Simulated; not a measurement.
## A computed series for LaAs: pressure series

The reference is LaAs in the rock salt structure (space group Fm-3m, No. 225; a = 6.1943 Å; a model cell).

Cell and atoms are relaxed at each pressure.

Levels (PAW): PBE (420 eV, scalar-relativistic without spin-orbit coupling); r2SCAN (500 eV, no spin-orbit coupling).

The base cell above is that of PBE; each level relaxes its own structures.

| case | band gap, PBE | band gap, r2SCAN |
|---|---|---|
| pressure −2 GPa | zero | 0.15 eV |
| pressure −1 GPa | zero | 0.11 eV |
| pressure 1.8 GPa | zero | zero |
| pressure 4.2 GPa | zero | zero |
| pressure 9 GPa | zero | zero |
| pressure 18 GPa | zero | zero |
| pressure 30 GPa | zero | zero |
| pressure 45 GPa | zero | zero |
| pressure 60 GPa | zero | zero |

The two levels differ by at most about 0.15 eV. Near ties aside, they put the cases in the same order.

Load acts through the strain it causes; cell and atoms are relaxed under it. No phonon test of stability was made. Competing high-pressure phases were not computed. The final runs are not spin-polarised. Gaps under 0.05 eV, about the width of the smearing, are given as zero. The zero or small gap of LaAs can change with the level of theory.
